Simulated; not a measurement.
```xyz
12
Lattice="3.7823 0.0000 0.0000 -1.8912 3.2756 0.0000 0.0000 0.0000 36.5577" Properties=species:S:1:pos:R:3 pbc="T T T"
La     0.0000     0.0000     0.0000
La     0.0000     2.1837     3.0182
La     0.0000     0.0000     6.0764
La     0.0000     2.1837     9.1394
La     0.0000     0.0000    12.2024
La     0.0000     2.1837    15.2607
La     0.0000     0.0000    18.2788
La     0.0000     4.3675    21.2970
La     0.0000     0.0000    24.3552
La     0.0000     4.3675    27.4182
La     0.0000     0.0000    30.4813
La     0.0000     4.3675    33.5395
```

The numbers are results of PBE (plane waves to 420 eV, PAW), not measurements. No spin–orbit coupling. Its k-point mesh 27×27×4, Fermi–Dirac width 0.1 eV.

**Question.** This stack holds a planar fault. Which, and at what energy?

**Answer.** 2 × I1 fault in 2H of La (in a parent form that need not be the stable one), layers chhhhhchhhhh; about -70 mJ/m² each.
